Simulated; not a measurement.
H on the 1x1 (100) surface of LaB6 (cut with top plane La), one in a 2x2 cell: adsorption energies (eV for each) against ½ H2(g) (plane waves, PAW). Structures relaxed with PBE; the other functionals are single points on them, with slab and gas at the same level. No dispersion, zero-point or thermal terms. Rows are starts at which the adsorbate stayed; left out, since it moved away, changed or didn't bind there, or the run didn't converge: bridge B-La (span 2.9 Å).

Slab: 61 atoms, 7.7 Å thick at the start under the adsorbate (thin: gaps and levels are the slab's own); k 4x4x1, smearing 0.1 eV, dipole-corrected; 28 atoms held, the rest relaxed; each run with such symmetry as its start has; no spin, no spin-orbit, no U, no dispersion correction.

| site | PBE | RPBE | r2SCAN |
|---|---|---|---|
| top La | 0.23 | 0.20 | … |
| top B | -0.48 | -0.33 | … |
| hollow B-B-La-La | -0.08 | -0.05 | … |

Some entries are withheld; supply them.


- top La, r2SCAN: 0.06
- top B, r2SCAN: -0.42
- hollow B-B-La-La, r2SCAN: -0.22

RPBE moves the energies by 0.05 eV on average against PBE and puts 'top B' lowest, as PBE does. r2SCAN moves the energies by -0.08 eV on average against PBE and puts 'top B' lowest, as PBE does.

The program is a code for electronic structure.
